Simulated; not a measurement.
Starting geometry of a relaxation of a model of amorphous C$_{96}$, as a machine-learned potential (CHGNet) and a short ab initio anneal left it, thermal displacements included (the thermostat lags, so the frame can be far hotter than the set 300 K). It is a model cell: composition and starting density were chosen by hand, and all elements were melted together.

```xyz
96
Lattice="10.0398 0.0000 0.0000 0.0000 10.0398 0.0000 0.0000 0.0000 10.0398" Properties=species:S:1:pos:R:3 pbc="T T T"
C      9.7792     8.8761     5.5595
C      2.2376     7.1773     4.1690
C      0.9545     1.7188     2.1118
C      2.5258     5.0087     3.3505
C      9.7375     4.6579     3.5207
C      1.4278     4.0364     8.1631
C      5.0969     9.5133     6.2324
C      7.6441     6.3388     0.4102
C      9.3834     6.6261     6.2151
C      7.0201     6.8137     4.8692
C      2.7641     3.8697     0.4059
C      7.0495    10.0162     7.5693
C      8.2104     7.8203     8.5140
C      8.2617     0.8109     7.6131
C      2.0597     3.6746     3.5671
C      5.1111     2.9754     4.5922
C      4.3297     3.0008     3.5531
C      9.9655     2.3004     6.4277
C      0.3499     2.9995     9.9395
C      8.3925     5.9821     6.6835
C      3.9427     5.8205     5.3988
C      8.2169     1.0614     9.9604
C      6.3192     5.8177     8.0056
C      5.5023     2.8220     7.1179
C      3.7909     5.2660     7.8364
C      2.4123     1.6481     2.4118
C      9.2279     1.1228     6.6540
C      4.8171     2.4496     8.2407
C      4.1300     9.9155     2.5191
C      8.9721     7.7677     5.4456
C      7.8634     3.1881     3.4976
C      0.7532     3.5313     3.9131
C      7.7133     8.0241     4.8605
C      7.7602     1.9563     3.1390
C      8.9306     1.3825     0.9482
C      5.8736     5.5882     6.6704
C      1.6637     6.1301     3.4280
C      3.0282     2.7182     3.2707
C      0.2308     2.2306     4.7686
C      6.9963     0.2915     0.0479
C      8.3689     6.3698     1.7029
C      7.8087     6.1973     7.9537
C      6.2973     6.1201     0.2893
C      6.3440     9.7687     3.6743
C      9.5880     2.6580     8.6265
C      4.4655     9.2184     7.6265
C      1.7980     6.0207     6.4629
C      4.9767     9.5961     3.6904
C      4.7417     9.6095     1.2375
C      6.9421     9.9537     2.4823
C      5.6926     5.9500     1.5390
C      6.5006     6.0978     2.7347
C      8.5783     1.5820     8.7051
C      0.1430     7.9882     2.0615
C      7.1068     9.4053     4.9592
C      2.6117     6.3335     5.3252
C      5.0078     9.3284     8.8470
C      2.7551     0.2317     2.5020
C      2.3580     8.9457     6.1992
C      2.9984     9.0892     4.9202
C      4.2642     5.4250     9.2287
C      0.6539     7.0005     6.6490
C      6.4082     9.8878     8.9270
C      1.5390     3.6228     9.5137
C      9.8619     0.4938     2.9035
C      4.5194     5.5808     6.6075
C      5.4160     2.6748     5.8083
C      4.1629     9.2962     0.0038
C      9.3420     0.1241     5.4795
C      2.8343     2.6246     9.8586
C      6.0005     6.3428     4.0357
C      3.9940     5.0797     2.9563
C      0.9284     8.3152     6.2656
C      7.2040     5.9514     5.8409
C      3.0574     9.0835     7.3749
C      8.2920     4.4333     3.3411
C      8.3425     6.7313     9.2307
C      5.6137     5.8705     9.1894
C      0.3338     3.1082     7.5751
C      6.1601     9.8432     1.2862
C      9.7520     6.7160     1.9040
C      0.1757     2.2021     1.0157
C      3.9003     2.2011     9.0904
C      7.7929     5.6360     2.6644
C      4.3678     9.3669     5.0141
C      4.4560     5.2673     1.6167
C      6.4426     9.7177     6.2664
C      4.7610     5.9149     4.3535
C      9.8624     1.0137     4.3705
C      2.4492     8.4196     3.8550
C      2.2217     4.9352     7.4728
C      3.6171     5.0873     0.5173
C      8.4275     0.7921     2.3551
C      0.2793     5.9370     3.0100
C      1.8783     9.3879     3.0418
C      0.4443     9.1878     2.4629
```

Method: PBE, scalar-relativistic without spin-orbit coupling (plane waves to 420 eV, PAW). Sampling: one k-point at (1/4, 1/4, 1/4); Fermi-Dirac width 0.05 eV; no spin polarisation. One k-point is coarse where levels lie close to the Fermi energy, as here: forces can move by some tenths of an eV/Å on a denser mesh. The cell may change its shape at fixed volume.

Bonds are counted up to C-C 1.76 Å.

Task: What does the relaxation do?

Result: The energy falls by 226 meV/atom in 35 steps, and the largest force component goes from 7.10 to 0.028 eV/Å. The run converged. Stress components of up to 0.2 GPa stay. Mean coordination at one set of cut-offs (metal atoms count anions alone where O, N, F or Cl are present): C 2.85 to 2.92. A later run seeded with moments kept them and lay lower, so this end isn't the lowest state found.

Task: Which 12 atoms move most, and how (Å, apart from the cell's own change and a common shift)?

Result: 
```
atom     dx     dy     dz
----  -----  -----  -----
C13    1.77  -1.18   0.05
C77    0.32  -0.48  -0.32
C42    0.06  -0.54  -0.09
C17   -0.27  -0.40  -0.05
C23    0.16  -0.43  -0.05
C59   -0.15   0.02   0.41
C38   -0.22  -0.17  -0.33
C62   -0.20  -0.08   0.37
C24   -0.22  -0.28  -0.20
C16   -0.24  -0.28  -0.17
C43    0.22  -0.33  -0.03
C8     0.30  -0.18  -0.19
```
